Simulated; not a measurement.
**AlN (Fm-3m, No. 225, 2 atoms in the cell; start mp-1330; another space group than a measured phase of this formula)**

Method: G0W0@PBEsol (unnamed code hard PAW, contour deformation, complete-basis limit).

Run with largest k mesh 14×14×14 (not extrapolated in the mesh).

Cell (relaxed with PBEsol):

```xyz
2
Lattice="0.0000 2.0227 2.0227 2.0227 0.0000 2.0227 2.0227 2.0227 0.0000" Properties=species:S:1:pos:R:3 pbc="T T T"
Al     2.0227     2.0227     2.0227
N      0.0000     0.0000     0.0000
```

```
Property              Result
--------  ------------------
band gap  6.56 eV (indirect)
```

Note: the gap holds a correction of +0.50 eV to the complete basis.

The computed numbers hold no vibrational or temperature effects.

A start named mp-… is a Materials Project structure, which need not be a measured phase.
